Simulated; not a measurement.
By PBEsol, the system below comes out a metal.

Number of open channels of spin up (imposed ferromagnetic order) at the Fermi level over the two-dimensional zone of FeCo (Pm-3m, CsCl type, 2 atoms a cell, 11.4 Å³ an atom, -8 GPa at this level), current along the normal of (001), in fractions of the in-plane reciprocal vectors; no spin-orbit coupling.

Computed with PBEsol (plane waves, PAW).

```
|99555555599999999999999955555559|
|95555555555555555555555555555555|
|95555555555555555555555555555555|
|95555555555555555555555555555555|
|95555555555555055505555555555555|
|95555555555550555550555555555555|
|99555555555555555555555555555559|
|99555555555555555555555555555559|
|99555555555555555555555555555559|
|99555555055555555555555505555559|
|99555505555555555555555555055559|
|09555555555555555555555555555559|
|09555555555555555555555555555559|
|99555555055555555555555505555559|
|99555555555555555555555555555559|
|99555555555055555555505555555559|
|99555555555555555555555555555559|
|95555555555550555550555555555555|
|95555555555555555555555555555555|
|95555555555555555555555555555555|
|95555555555555555555555555555555|
|95555555555555555555555555555555|
|99555555599999999999999955555559|
|99999999999999900099999999999999|
```
Scale: ten equal steps from 0 (start of '0') to 2 (end of '9'), in the order '0123456789'; x runs from -0.500 to 0.469, y from -0.500 (bottom) to 0.469 (top).

Problem. The cell's area is 8.06 Å². Estimate the mean number of channels and the conductance per area of one spin.

Solution. Mean 1.09 channels, 3 % of the zone closed; G/A = 3.874 × 10⁻⁵ S × 1.09 / 8.06 Å² = 0.52 × 10¹⁵ S/m².
